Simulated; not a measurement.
Base system: ZrN in the rock salt structure (space group Fm-3m, No. 225; relaxed with 0.1 eV smearing).

```
CELL_PARAMETERS angstrom
      0.00000     2.29322     2.29322
      2.29322     0.00000     2.29322
      2.29322     2.29322     0.00000
ATOMIC_POSITIONS crystal
  N  0.00000 0.00000 0.00000
  Zr 0.50000 0.50000 0.50000
```

Cartesian axes are those of the cell as printed.

All numbers come from r2SCAN (PAW; 500 eV plane waves; no spin-orbit coupling).

Before the change:

| Item | Result |
|---|---|
| Shortest interatomic distance | 2.293 Å |
| Pressure | 0.0 GPa |

One thing is altered: uniaxial strain ε_xx = −1.83 %, all other strain components held at zero; the atoms relax in the strained cell.

Question: What does the calculation give for the energy relative to the base, shortest interatomic distance and pressure after the change?

Answer: The energy rises by 7.5 meV/atom; the shortest interatomic distance decreases by 0.042 Å (2.293 Å → 2.251 Å); the pressure (mean of the normal stresses, compression positive) goes from zero to 5.2 GPa.

Whether these cells are dynamically stable was not tested. All final runs are without spin polarisation. An odd electron count without spin: ZrN.
